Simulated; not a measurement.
## (Hf,Ta)O(O,N): HfTa$_{7}$N$_{7}$O$_{9}$

A 24-atom cell of (Hf,Ta)O(O,N) started in the polar orthorhombic (Pca2_1) structure, site fractions Hf 0.125, Ta 0.875, O 0.125, N 0.875, short-range order -0.14 among the nearest mixed sites of the first mixed sublattice (0 is random, a negative value favours unlike neighbours), space group P1 at the end.

The mixing enthalpy is taken against the end members in the polar orthorhombic (Pca2_1) type (which need not be the stable form of every end member), relaxed in the same cell and mesh.

Values marked by level come from PBE (plane waves to 420 eV, PAW); PBE with spin-orbit coupling (plane waves to 420 eV, PAW); HSE06 (plane waves to 420 eV, PAW). Geometries and values that name no level are of the first. Values not marked SOC have no spin–orbit coupling; the runs are not spin-polarised; PBE gaps are too small against experiment. Its k-point mesh 4×4×4, Fermi–Dirac width 0.01 eV. HSE06 ran on meshes of its own (3×3×3); its edges and gaps are taken over the mesh and over extra points off it, mostly where PBE has its edges.

- volume per atom = 10.71 Å³
- N–Ta bonds (within 1.22 times the sum of covalent radii) = 2.103 Å on average, from 1.999 to 2.192 (25)
- O–Ta bonds (within 1.22 times the sum of covalent radii) = 2.129 Å on average, from 1.958 to 2.321 (24)
- Hf–O bonds (within 1.22 times the sum of covalent radii) = 2.191 Å on average, from 2.057 to 2.265 (4)
- Hf–N bonds (within 1.22 times the sum of covalent radii) = 2.171 Å on average, from 2.138 to 2.222 (3)
- mixing enthalpy per site of the first mixed sublattice = 73 meV
- departure of the mean lattice parameter from Vegard's line = under 0.15 %, inside the noise of the relaxations
- PBE gap over the mesh and listed points off it = 1.94 eV
- HSE06 gap (3×3×3 mesh) = 3.04 eV
- PBE+SOC gap over the mesh and listed points off it = 1.95 eV

```yaml
crystal:
  lattice:
    - [-0.01914, 4.94008, 5.06190]
    - [0.01206, -4.90771, 5.02976]
    - [5.18899, -4.94027, -0.01978]
  atoms:
    - { symbol: Ta, position: [0.28031, 0.96128, 0.03872] }
    - { symbol: Ta, position: [0.77912, 0.46767, 0.02621] }
    - { symbol: Ta, position: [0.22115, 0.52969, 0.97284] }
    - { symbol: Hf, position: [0.72271, 0.02363, 0.97200] }
    - { symbol: Ta, position: [0.75583, 0.99548, 0.47452] }
    - { symbol: Ta, position: [0.25339, 0.50484, 0.46485] }
    - { symbol: Ta, position: [0.74728, 0.50578, 0.52773] }
    - { symbol: Ta, position: [0.24072, 0.00280, 0.52262] }
    - { symbol: O, position: [0.39880, 0.96251, 0.37636] }
    - { symbol: O, position: [0.90290, 0.47425, 0.36739] }
    - { symbol: O, position: [0.20891, 0.65424, 0.62491] }
    - { symbol: O, position: [0.71884, 0.15401, 0.62350] }
    - { symbol: O, position: [0.52928, 0.33511, 0.12570] }
    - { symbol: O, position: [0.05184, 0.83386, 0.13975] }
    - { symbol: O, position: [0.08909, 0.27912, 0.87116] }
    - { symbol: O, position: [0.57995, 0.77804, 0.86878] }
    - { symbol: N, position: [0.84793, 0.65005, 0.73700] }
    - { symbol: O, position: [0.33644, 0.15446, 0.72632] }
    - { symbol: N, position: [0.90240, 0.09589, 0.27265] }
    - { symbol: N, position: [0.40437, 0.58836, 0.26736] }
    - { symbol: N, position: [0.11716, 0.88321, 0.77087] }
    - { symbol: N, position: [0.60250, 0.39370, 0.75740] }
    - { symbol: N, position: [0.62416, 0.86349, 0.23477] }
    - { symbol: N, position: [0.13691, 0.36054, 0.23661] }
```
